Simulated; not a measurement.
The reference is ZnS in the zinc blende structure (space group F-43m, No. 216; a = 5.3565 Å).

Method: PBEsol, scalar-relativistic without spin-orbit coupling.

One change was made to it. Results:

| quantity | base | after |
|---|---|---|
| band gap | 2.09 eV | zero |
| space group | F-43m (No. 216) | F-43m (No. 216) |
| volume per atom | 19.21 Å³ | 27.00 Å³ |

Name the change that was made.
A. S → Pd
B. S → Cl

B, S → Cl. The gap is zero in both cases, so the volume decides: S → Pd gives only 21.18 Å³ per atom. These quantities would hardly tell S → Cl from Zn → Ge, which gives zero gap and 26.84 Å³ per atom.

A substituted structure is a hypothetical phase: it was relaxed in the symmetry of its start and not tested for stability. No spin polarisation was allowed, although an electron count is odd. For S → Cl the zero gap follows from that: with an odd number of electrons per primitive cell and no spin polarisation, a band must stay partly filled.
